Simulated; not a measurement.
A structure of (Cd,Mg)Se alloy cell CdMgSe2 (wurtzite start) off equilibrium:

```xyz
16
Lattice="8.6615 -0.0008 -0.0003 -0.0007 7.5060 -0.0002 -0.0003 -0.0002 7.0739" Properties=species:S:1:pos:R:3 pbc="T T T"
Mg    -0.0323     2.5461     0.0131
Cd     4.3563     2.5164    -0.0207
Cd     2.1390     6.2124     0.0061
Mg     6.5286     6.2356     0.0212
Cd     2.1409     1.2394     3.5217
Cd     6.5212     1.2063     3.5472
Mg     4.3586     5.0442     3.5488
Mg    -0.0296     5.0092     3.5577
Se    -0.0121     2.5622     2.6154
Se     4.3419     2.5560     2.6791
Se     2.1563     6.1946     2.6936
Se     6.5068     6.2056     2.6232
Se     2.1069     1.2785     6.2198
Se     6.5478     1.2070     6.2315
Se     4.3818     5.0484     6.1542
Se    -0.0508     4.9795     6.1585
```

Computed with PBE (plane waves to 420 eV, PAW). Spin–orbit coupling is left out. Its k-point mesh 3×4×4, Fermi–Dirac width 0.01 eV.

**Question.** What forces act on the atoms (eV/Å, in the order given), and what is the pressure?

**Answer.** 
| atom | Fx | Fy | Fz |
|---|---|---|---|
| Mg1 | 0.073 | -0.130 | -0.079 |
| Cd2 | -0.078 | -0.051 | 0.031 |
| Cd3 | 0.072 | 0.145 | -0.025 |
| Mg4 | -0.089 | 0.065 | -0.100 |
| Cd5 | 0.071 | 0.066 | 0.019 |
| Cd6 | -0.071 | 0.147 | -0.041 |
| Mg7 | -0.076 | -0.115 | -0.080 |
| Mg8 | 0.085 | -0.040 | -0.108 |
| Se9 | -0.014 | 0.066 | 0.022 |
| Se10 | 0.012 | 0.026 | 0.059 |
| Se11 | -0.011 | -0.068 | 0.086 |
| Se12 | 0.002 | -0.082 | 0.038 |
| Se13 | -0.026 | 0.005 | 0.054 |
| Se14 | 0.059 | -0.045 | 0.069 |
| Se15 | 0.064 | 0.052 | 0.024 |
| Se16 | -0.074 | -0.040 | 0.032 |

Pressure: -0.67 GPa.
